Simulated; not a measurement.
CuZn: stress against strain

CuZn (CsCl type, Pm-3m, 13.022 Å³/atom at rest) under an equal strain ε in the (111) plane with the normal axis free, as in a coherent film. PBE in a plane-wave DFT program (PAW, default set), 420 eV, 19×19×19 Γ-centred mesh, Fermi-Dirac smearing 0.10 eV; ions are relaxed within the symmetry of each cell. Stress is positive for a compressed cell.

Here s stands for strain and y for stress xx.

```
strain (%)  stress xx (GPa)
----------  ---------------
-1.25                  3.42
-0.83                  2.24
-0.42                  1.12
0.00                   0.00
0.42                  -1.08
0.83                  -2.08
1.25                  -3.06
2.50                      ?
```

Fit y of the 7 rows that show it with a straight line. Means: s 0, y 0.080. About the means, the sum of products is -12.610 and the sum of squares of s is 4.8556; the slope is their ratio. Least squares gives y = 0.080 - 2.5969·s. Residuals (row less fit): 0.094, 0.005, -0.051, -0.080, -0.069, -0.005, 0.106; standard error 0.082 (degrees of freedom: 5). The slope gives the biaxial elastic modulus of this plane = 260 ± 4 GPa.

### Question
Estimate the missing y (s = 2.50); what did the run itself give?

### Answer
y = 0.080 - 2.5969 × 2.50 = -6.412 GPa. The calculation gives -5.72 GPa, 0.692 GPa above the prediction (7.6 % of the range of y in the table). The row lies outside the fitted rows, so this is an extrapolation. From the scatter of the fitted rows alone, a prediction at this place has a standard error of 0.128 GPa, so the miss is 5.4 times that.

One order more, fitted to all 13 runs of the series, follows each within 0.04, so the miss is the next term of a smooth law. In a metal these values are sensitive to mesh and smearing; energies are taken to zero smearing, stresses follow the free energy. Rows are the converged runs of the series near zero and its far end; series whose fitted rows scatter by over a few per cent of the range, as at a crossing or softening among them, aren't shown in this form. Most that stay on the fit to the last digits aren't either.
